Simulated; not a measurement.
A computed series for TiO2: response to strain

The reference is TiO$_{2}$ in the rutile structure (space group P4_2/mnm, No. 136; a = 4.591 Å, c = 2.939 Å). Axes: x, y, z lie along a, b, c of the conventional cell.

Strains are applied to the cell and any free atomic positions relax.

All numbers come from PBEsol, PAW, 420 eV (scalar-relativistic without spin-orbit coupling).

Notes on the quantities. energy relative to the base: free energy F; pressure: mean of the normal stresses, compression positive.

| case | band gap | electron mass | energy relative to the base | shortest interatomic distance | pressure |
|---|---|---|---|---|---|
| base | 1.87 eV | 0.54 mₑ along c, 1.1 mₑ across (at Γ) | 0 meV/atom | 1.942 Å | 0.00 GPa |
| uniaxial strain ε_zz = +0.60 % | 1.85 eV | 0.55 mₑ along z, 1.1 mₑ across (at Γ) | +0.6 meV/atom | 1.948 Å | -1.63 GPa |
| uniaxial strain ε_zz = +1.20 % | 1.84 eV | 0.56 mₑ along z, 1.1 mₑ across (at Γ) | +2.3 meV/atom | 1.953 Å | -3.20 GPa |
| uniaxial strain ε_zz = +1.80 % | 1.82 eV | 0.57 mₑ along z, 1.1 mₑ across (at Γ) | +5.0 meV/atom | 1.959 Å | -4.72 GPa |
| uniaxial strain ε_zz = +2.40 % | 1.81 eV | 0.58 mₑ along z, 1.2 mₑ across (at Γ) | +8.9 meV/atom | 1.965 Å | -6.19 GPa |
| uniaxial strain ε_zz = +3.00 % | 1.79 eV | 0.58 mₑ along z, 1.2 mₑ across (at Γ) | +14 meV/atom | 1.971 Å | -7.62 GPa |

Masses are band curvatures over ±0.01 Å⁻¹ around the edge. No phonon test of stability was made. The final runs are not spin-polarised.
